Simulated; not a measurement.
## Relaxation of cell and atoms of NaLaMgWO6 (C2/m, 20 atoms in the cell) at several settings

```yaml
crystal:
  lattice:
    - [3.94198, -3.98455, 0.00000]
    - [3.94198, 3.98455, 0.00000]
    - [-0.00910, 0.00000, 7.95843]
  atoms:
    - { symbol: Na, position: [0.75307, 0.24693, 0.50000] }
    - { symbol: Na, position: [0.24693, 0.75307, 0.50000] }
    - { symbol: La, position: [0.24620, 0.75380, 0.00000] }
    - { symbol: La, position: [0.75380, 0.24620, 0.00000] }
    - { symbol: Mg, position: [0.25189, 0.25189, 0.25617] }
    - { symbol: Mg, position: [0.74811, 0.74811, 0.74383] }
    - { symbol: W, position: [0.75160, 0.75160, 0.26189] }
    - { symbol: W, position: [0.24840, 0.24840, 0.73811] }
    - { symbol: O, position: [0.69771, 0.69771, 0.48973] }
    - { symbol: O, position: [0.30229, 0.30229, 0.51027] }
    - { symbol: O, position: [0.49073, 0.49073, 0.81200] }
    - { symbol: O, position: [0.50927, 0.50927, 0.18800] }
    - { symbol: O, position: [0.50641, 0.99083, 0.22887] }
    - { symbol: O, position: [0.49359, 0.00917, 0.77113] }
    - { symbol: O, position: [0.00917, 0.49359, 0.77113] }
    - { symbol: O, position: [0.99083, 0.50641, 0.22887] }
    - { symbol: O, position: [0.99117, 0.99117, 0.29350] }
    - { symbol: O, position: [0.00883, 0.00883, 0.70650] }
    - { symbol: O, position: [0.19317, 0.19317, 0.99420] }
    - { symbol: O, position: [0.80683, 0.80683, 0.00580] }
```

Base: the program with PBEsol, default PAW files made with PBE. Its settings: kpoints.mp_grid.grid = 6 6 4; hamiltonian.xc = pbesol; hamiltonian.pseudopotentials = {kind: paw} (the program's default PAW files); scf.occupations.method = gaussian; scf.occupations.width = 0.02 eV. Starting volume 12.50 Å³ per atom.

Each line gives the change from the base single point and the result:

- hamiltonian.dispersion: default → d3bj; relax: default → cell and atoms [DFT, PBEsol-D3BJ, plane waves, default PAW files made with PBE]: pressure -0.02 GPa; largest force (vector length) 0.004 eV/Å; final cell a = b = 5.4763 Å, c = 7.7804 Å, α = β = 90.07°, γ = 90.86°; final volume per atom 11.67 Å³; relaxation steps 14.
- relax: default → cell and atoms: pressure -0.01 GPa; largest force (vector length) 0.005 eV/Å; final cell a = b = 5.515 Å, c = 7.850 Å, α = β = 90.09°, γ = 90.72°; final volume per atom 11.94 Å³; relaxation steps 12; free energy against the base single point -16.5 meV/atom.

The starting cell comes from a database of computed structures (which also holds hypothetical and non-ambient phases and stackings), without a prior relaxation at this level. In the base run, forces exceed 1 eV/Å. The program's pressure includes its estimate of the finite-basis (Pulay) stress.

Left out of this page: 1 run of the series outside the window shown, repeating another row's setting, or not comparable.

Keys are those of the program.
